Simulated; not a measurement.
```
CELL_PARAMETERS angstrom
      4.67817     0.00000     0.00000
     -2.33908     4.05141     0.00000
      0.00000     0.00000    68.84981
ATOMIC_POSITIONS crystal
  Cd 0.00000 0.00000 0.00005
  Te 0.00000 0.00000 0.04175
  Cd 0.66667 0.33333 0.05564
  Te 0.66667 0.33333 0.09726
  Cd 0.33333 0.66667 0.11114
  Te 0.33333 0.66667 0.15277
  Cd 0.00000 0.00000 0.16666
  Te 0.00000 0.00000 0.20828
  Cd 0.66667 0.33333 0.22217
  Te 0.66667 0.33333 0.26379
  Cd 0.33333 0.66667 0.27773
  Te 0.33333 0.66667 0.31943
  Cd 0.66667 0.33333 0.33339
  Te 0.66667 0.33333 0.37508
  Cd 0.33333 0.66667 0.38898
  Te 0.33333 0.66667 0.43059
  Cd 0.00000 0.00000 0.44448
  Te 0.00000 0.00000 0.48610
  Cd 0.66667 0.33333 0.49999
  Te 0.66667 0.33333 0.54161
  Cd 0.33333 0.66667 0.55550
  Te 0.33333 0.66667 0.59712
  Cd 0.00000 0.00000 0.61106
  Te 0.00000 0.00000 0.65277
  Cd 0.33333 0.66667 0.66672
  Te 0.33333 0.66667 0.70842
  Cd 0.00000 0.00000 0.72231
  Te 0.00000 0.00000 0.76392
  Cd 0.66667 0.33333 0.77781
  Te 0.66667 0.33333 0.81944
  Cd 0.33333 0.66667 0.83332
  Te 0.33333 0.66667 0.87495
  Cd 0.00000 0.00000 0.88883
  Te 0.00000 0.00000 0.93045
  Cd 0.66667 0.33333 0.94440
  Te 0.66667 0.33333 0.98610
```

Method: PBE (plane waves to 420 eV, PAW). No spin–orbit coupling; with elements this heavy it can move edges by tenths of an eV. Its k-point mesh 9×9×1, Fermi–Dirac width 0.01 eV.

Question: Which polytype is this, and how does it compare with the cubic form?

Answer: CdTe 18R (hcccch), stacking ACBACBCBACBABACBAC, hexagonality 33 %, space group R3m (a stacking that need not occur in nature); +1.2 meV/atom against 3C, layer spacing over a = 0.8176 (ideal 0.8165).
